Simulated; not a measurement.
## A computed series for C: response to strain

The parent structure is C in the diamond structure (space group Fd-3m, No. 227).

```yaml
crystal:
  lattice:
    - [0.00000, 1.78578, 1.78578]
    - [1.78578, 0.00000, 1.78578]
    - [1.78578, 1.78578, 0.00000]
  atoms:
    - { symbol: C, position: [0.50000, 0.50000, 0.50000] }
    - { symbol: C, position: [0.75000, 0.75000, 0.75000] }
```

Cartesian axes are those of the cell as printed.

Strains are applied to the cell and any free atomic positions relax; under biaxial strain the out-of-plane vector relaxes too; under stress the whole cell relaxes.

Level of theory: PBE (plane waves to 420 eV, PAW, spin-orbit coupling left out).

Notes on the quantities. energy relative to the base: free energy F.

```json
[
 {"case": "base", "energy relative to the base": "0 meV/atom", "band gap": "4.13 eV", "smallest direct gap": "5.58 eV"},
 {"case": "biaxial strain −4.85 %, plane normal [111], relaxed out of plane", "energy relative to the base": "?", "band gap": "4.01 eV", "smallest direct gap": "4.50 eV"},
 {"case": "isotropic strain +0.23 %", "energy relative to the base": "+0.4 meV/atom", "band gap": "4.11 eV", "smallest direct gap": "5.56 eV"},
 {"case": "isotropic strain +0.33 %", "energy relative to the base": "+0.7 meV/atom", "band gap": "4.11 eV", "smallest direct gap": "5.55 eV"},
 {"case": "uniaxial stress, 8 GPa tension along x", "energy relative to the base": "+1.1 meV/atom", "band gap": "4.01 eV", "smallest direct gap": "5.49 eV"},
 {"case": "uniaxial stress, 8 GPa compression along x", "energy relative to the base": "+1.1 meV/atom", "band gap": "?", "smallest direct gap": "5.44 eV"}
]
```

Problem. Complete the table.

Solution. 
- biaxial strain −4.85 %, plane normal [111], relaxed out of plane, energy relative to the base: +116 meV/atom
- uniaxial stress, 8 GPa compression along x, band gap: 3.92 eV

Stability under load was not tested beyond the relaxation.

The program is a quantum-chemistry and plane-wave code.
